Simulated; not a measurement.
Reference: ZnSnP2 (P-4m2), PBEsol, rigid bands (plane waves, PAW, scalar-relativistic); axes and stresses refer to this cell.

```
SnZnP2
1.0
    3.98835     0.00000     0.00000
    0.00000     3.98835     0.00000
    0.00000     0.00000     5.59805
Zn Sn P
1 1 2
Direct
  0.00000   0.00000   0.00000
  0.50000   0.50000   0.50000
  0.00000   0.50000   0.22427
  0.50000   0.00000   0.77573
```

The hole conductivity mass is 0.37 mₑ, the electron mass along z comes out as 0.194 mₑ and the Seebeck coefficient, p-type 1e19 cm⁻³ is 298 μV/K.

**Question.** Change: spin-orbit coupling switched on. What happens to hole conductivity mass, electron mass along z, Seebeck coefficient, p-type 1e19 cm⁻³?

**Answer.** hole conductivity mass rises to 0.43 mₑ; electron mass along z moves little, to 0.195 mₑ; Seebeck coefficient, p-type 1e19 cm⁻³ moves little, to 291 μV/K.

Masses are for dilute carriers at 300 K, harmonic means over directions unless an axis is named. Seebeck coefficients are for the stated density at 300 K, with one relaxation time for all states and whether or not that doping can be reached. Spin-orbit coupling is left out unless a row names it. 

Computed structure with no diffraction record at hand here (it may be known, metastable or hypothetical): ZnSnP2 (P-4m2).
